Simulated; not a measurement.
Base system: VBiO4 (space group I4_1/a, No. 88; a = 5.166 Å, c = 11.779 Å).

(Cell as relaxed with PBE.)

Levels (PAW, earlier PAW set): PBE (420 eV, spin-orbit coupling left out); r2SCAN (500 eV, without spin-orbit coupling).

Each level relaxes its own structure.

```json
[
 {"base": "volume per atom", "PBE": "13.10 Å³", "r2SCAN": "12.70 Å³"},
 {"base": "lattice parameter a", "PBE": "5.166 Å", "r2SCAN": "5.121 Å"},
 {"base": "band gap", "PBE": "2.26 eV", "r2SCAN": "2.48 eV"}
]
```

The change: cell and atoms relaxed at a pressure of 9 GPa.

```
quantity                           PBE      r2SCAN
-----------------------------  -------  ----------
shortest interatomic distance  1.724 Å  (withheld)
c/a ratio                        2.256  (withheld)
```

Task: Predict the r2SCAN column.

Result: 
- shortest interatomic distance, r2SCAN: 1.712 Å
- c/a ratio, r2SCAN: 2.249

PBE's shortest interatomic distance lies 0.012 Å above r2SCAN's (0.7 %); PBE's c/a ratio lies 0.007 above r2SCAN's. Neither level is exact; r2SCAN is the comparison here, not a measurement.

With Bi present, leaving out spin-orbit coupling can change the band edges. Load acts through the strain it causes; cell and atoms are relaxed under it. No phonon test of stability was made. No other phases were tried under pressure. Seeded moments were not kept for the base. The final runs are not spin-polarised.
